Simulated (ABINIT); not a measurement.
**Input and output of a self-consistent single point for KCaZrBiO₆ (F-43m, 10 atoms in the cell) (ABINIT)**

Level of theory: PBEsol, norm-conserving pseudopotentials (PseudoDojo nc-sr-04 PBEsol standard) (plane waves; ABINIT).

Input:

```
# KCaZrBiO6, PseudoDojo nc-sr-04 PBEsol standard
pp_dirpath "./"
pseudos "K.upf, Ca.upf, Zr.upf, Bi.upf, O.upf"
acell 5.9334532091 5.9334532091 5.9334532091 Angstrom
rprim
         0.0000000000    0.7071067812    0.7071067812
         0.7071067812   -0.0000000000    0.7071067812
         0.7071067812    0.7071067812    0.0000000000
natom 10
ntypat 5
znucl 19 20 40 83 8
typat 1 2 3 4 5 5 5 5 5 5
xcart
         2.0977925000    2.0977925000    2.0977925000
         6.2933775000    6.2933775000    6.2933775000
         4.1955850000    4.1955850000    4.1955850000
         0.0000000000    0.0000000000    0.0000000000
         2.1063514934    4.1955850000    4.1955850000
         4.1955850000    6.2848185066    4.1955850000
         6.2848185066    4.1955850000    4.1955850000
         4.1955850000    2.1063514934    4.1955850000
         4.1955850000    4.1955850000    6.2848185066
         4.1955850000    4.1955850000    2.1063514934
      Angstrom
ecut 84 Ry
occopt 1
nband 44
kptopt 1
ngkpt 3 3 3
nshiftk 1
shiftk 0 0 0
nstep 60
tolvrs 1.0e-10
diemac 12
prtwf 0
prtden 0
```

The program printed (abridged):

```
 Symmetries : space group F-4 3 m (#216); Bravais cF (face-center cubic)

 -outvars: echo values of preprocessed input variables --------
            acell      1.1212601587E+01  1.1212601587E+01  1.1212601587E+01 Bohr
           diemac      1.20000000E+01
             ecut      4.20000000E+01 Hartree
              ixc     -116133
         kptrlatt        3    0    0      0    3    0      0    0    3
          kptrlen      3.36378048E+01
            natom          10
            nband          44
            ngfft          72      72      72
             nkpt           4
            nstep          60
             nsym          24
           ntypat           5
            rprim      0.0000000000E+00  7.0710678120E-01  7.0710678120E-01
                       7.0710678120E-01 -0.0000000000E+00  7.0710678120E-01
                       7.0710678120E-01  7.0710678120E-01  0.0000000000E+00
          spgroup         216
           tolvrs      1.00000000E-10
            typat      1  2  3  4  5  5  5  5  5  5
             xred      2.4999999999E-01  2.4999999999E-01  2.4999999999E-01
                       7.4999999999E-01  7.4999999999E-01  7.4999999999E-01
                       4.9999999999E-01  4.9999999999E-01  4.9999999999E-01
                      -5.2144955021E-12 -5.2144955021E-12 -5.2144955021E-12
                       7.4897999999E-01  2.5102000000E-01  2.5102000000E-01
                       7.4897999999E-01  2.5102000000E-01  7.4897999999E-01
                       2.5102000000E-01  7.4897999999E-01  7.4897999999E-01
                       2.5102000000E-01  7.4897999999E-01  2.5102000000E-01
                       7.4897999999E-01  7.4897999999E-01  2.5102000000E-01
                       2.5102000000E-01  2.5102000000E-01  7.4897999999E-01
            znucl       19.00000   20.00000   40.00000   83.00000    8.00000

== DATASET  1 ==================================================================

 Real(R)+Recip(G) space primitive vectors, cartesian coordinates (Bohr,Bohr^-1):
 R(1)=  0.0000000  7.9285066  7.9285066  G(1)= -0.0630636  0.0630636  0.0630636
 R(2)=  7.9285066  0.0000000  7.9285066  G(2)=  0.0630636 -0.0630636  0.0630636
 R(3)=  7.9285066  7.9285066  0.0000000  G(3)=  0.0630636  0.0630636 -0.0630636
 Unit cell volume ucvol=  9.9679115E+02 bohr^3
 Angles (23,13,12)=  6.00000000E+01  6.00000000E+01  6.00000000E+01 degrees

 getcut: wavevector=  0.0000  0.0000  0.0000  ngfft=  72  72  72
         ecut(hartree)=     42.000   => boxcut(ratio)=   2.20108

12 -116133 2 -1 2250                          pspcod,pspxc,lmax,lloc,mmax
     nproj     2     2     2     0

12 -116133 2 -1 1746                          pspcod,pspxc,lmax,lloc,mmax
     nproj     2     2     2     0

12 -116133 2 -1 1604                          pspcod,pspxc,lmax,lloc,mmax
     nproj     2     2     2     0

12 -116133 3 -1 1474                          pspcod,pspxc,lmax,lloc,mmax
     nproj     2     2     2     2

12 -116133 2 -1 936                           pspcod,pspxc,lmax,lloc,mmax
     nproj     2     2     1     0

   9.85164419E+03                                ecore*ucvol(ha*bohr**3)

_setup2: Arith. and geom. avg. npw (full set) are   12943.889   12943.889

--- !BeginCycle
solver: {iscf: 7, nstep: 60, nline: 4, wfoptalg: 0, }
tolerances: {tolvrs: 1.00E-10, }
...

     iter   Etot(hartree)      deltaE(h)  residm     vres2
 ETOT  1  -299.15198785583    -2.992E+02 1.854E-01 3.677E+03
 ETOT  2  -299.68573606614    -5.337E-01 7.222E-03 2.252E+03
 ETOT  3  -300.09391243745    -4.082E-01 3.716E-03 3.548E+02
 ETOT  4  -300.13204243329    -3.813E-02 1.493E-03 5.062E+01
 ETOT  5  -300.13718992776    -5.147E-03 1.587E-03 5.548E+00
 ETOT  6  -300.13749960301    -3.097E-04 6.368E-04 2.930E-01
   [... 4 lines left out ...]
 ETOT 11  -300.13753418708    -3.589E-09 1.673E-04 1.069E-06
 ETOT 12  -300.13753418721    -1.276E-10 7.988E-05 3.002E-08
 ETOT 13  -300.13753418720     1.143E-11 1.032E-04 4.417E-09
 ETOT 14  -300.13753418719     2.615E-12 4.932E-05 2.856E-10
 ETOT 15  -300.13753418720    -1.535E-12 6.304E-05 2.185E-11

 At SCF step   15       vres2   =  2.18E-11 < tolvrs=  1.00E-10 =>converged.

 Cartesian components of stress tensor (hartree/bohr^3)
  sigma(1 1)=  2.33471832E-04  sigma(3 2)=  0.00000000E+00
  sigma(2 2)=  2.33471832E-04  sigma(3 1)=  0.00000000E+00
  sigma(3 3)=  2.33471832E-04  sigma(2 1)=  0.00000000E+00

 ----iterations are completed or convergence reached----

 reduced coordinates (array xred) for   10 atoms
       0.249999999995      0.249999999995      0.249999999995
       0.749999999995      0.749999999995      0.749999999995
       0.499999999995      0.499999999995      0.499999999995
      -0.000000000005     -0.000000000005     -0.000000000005
       0.748979999990      0.251020000000      0.251020000000
       0.748979999990      0.251020000000      0.748979999990
       0.251020000000      0.748979999990      0.748979999990
       0.251020000000      0.748979999990      0.251020000000
       0.748979999990      0.748979999990      0.251020000000
       0.251020000000      0.251020000000      0.748979999990
 cartesian forces (eV/Angstrom) at end:
    1     -0.00000000000000     0.00000000000000    -0.00000000000000
    2     -0.00000000000000     0.00000000000000     0.00000000000000
    3     -0.00000000000000     0.00000000000000    -0.00000000000000
    4     -0.00000000000000     0.00000000000000    -0.00000000000000
    5      0.02305951025837     0.00000000000000    -0.00000000000000
    6      0.00000000000000    -0.02305951025837    -0.00000000000000
    7     -0.02305951025837     0.00000000000000    -0.00000000000000
    8      0.00000000000000     0.02305951025837    -0.00000000000000
    9     -0.00000000000000     0.00000000000000    -0.02305951025837
   10      0.00000000000000    -0.00000000000000     0.02305951025837
 frms,max,avg= 1.0312526E-02 2.3059510E-02   0.000E+00  0.000E+00  0.000E+00 e/A
 length scales= 11.212601587490 11.212601587490 11.212601587490 bohr
              =  5.933453209100  5.933453209100  5.933453209100 angstroms
 Fermi (or HOMO) energy (hartree) =   0.15472   Average Vxc (hartree)=  -0.39034
 Eigenvalues (hartree) for nkpt=   4  k points:
 kpt#   1, nband= 44, wtk=  0.03704, kpt=  0.0000  0.0000  0.0000 (reduced coord)
  -1.58611   -1.31789   -0.84519   -0.78824   -0.78824   -0.78824   -0.65721   -0.65721
  -0.64055   -0.64055   -0.64055   -0.61992   -0.61992   -0.61992   -0.49294   -0.42991
  -0.42991   -0.42991   -0.41456   -0.41456   -0.24527   -0.24527   -0.24527   -0.17963
   0.01624    0.01624    0.01624    0.04644    0.04644    0.04644    0.05442    0.05442
   0.11972    0.11972    0.11972    0.12234    0.12234    0.12234    0.15472    0.15472
   0.15472    0.21393    0.31403    0.31421
 prteigrs : prtvol=0 or 1, do not print more k-points.

--- !EnergyTerms
comment             : Components of total free energy in Hartree
kinetic             :  1.43360105128297E+02
hartree             :  6.56447243780979E+01
xc                  : -6.95820744307414E+01
Ewald energy        : -2.09617810478677E+02
psp_core            :  9.88335837326155E+00
local_psp           : -2.21386184474105E+02
non_local_psp       : -1.84396526833281E+01
total_energy        : -3.00137534187195E+02
total_energy_eV     : -8.16715765356165E+03
band_energy         : -2.66753718389271E+01
...

-Cartesian components of stress tensor (GPa)         [Pressure= -6.8690E+00 GPa]
- sigma(1 1)=  6.86897729E+00  sigma(3 2)=  0.00000000E+00
- sigma(2 2)=  6.86897729E+00  sigma(3 1)=  0.00000000E+00
- sigma(3 3)=  6.86897729E+00  sigma(2 1)=  0.00000000E+00

 Calculation completed.
```

The run converged in 15 iterations.

The starting cell comes from a database of computed structures (which also holds hypothetical and non-ambient phases and stackings), without a prior relaxation at this level. With a pressure of about -7 GPa the cell is away from its equilibrium volume at this level.

Cost on one core of a shared machine: roughly 7 min.
